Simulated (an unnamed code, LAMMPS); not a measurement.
# Si well of 12 atomic layers along [001] in random Si0.5Ge0.5, interfaces graded over 8 layers

Cell 16.85 × 16.85 × 49.75 Å, Si435Ge213, 648 atoms. Prepared with Tersoff's 1989 multicomponent potential (SiCGe.tersoff) in LAMMPS: minimisation of the atomic positions in this fixed cell, which the potential finds stretched (pressure -3.7 GPa). 

That structure was relaxed on with PBE, support functions at accuracy medium on the grid of 370 eV run with the unnamed code. Basis: localised support functions (accuracy medium) on a full density matrix. k-points: zone centre alone; occupations: Fermi-Dirac, 0.010 eV; spin polarisation not allowed. Spin-orbit coupling is left out.

The cell was held fixed in the DFT steps too, so only atomic positions are compared.

Task: What does DFT change in the classical structure?

Result: The energy falls by 0.4 meV an atom over 3 steps; atoms move by 0.014 Å root mean square, 0.04 Å at most.
```json
[
 {"quantity": "4-fold atoms (%)", "classical minimum": "100.0", "after DFT steps": "100.0"},
 {"quantity": "spread of bond angles (°)", "classical minimum": "1.2", "after DFT steps": "1.4"}
]
```
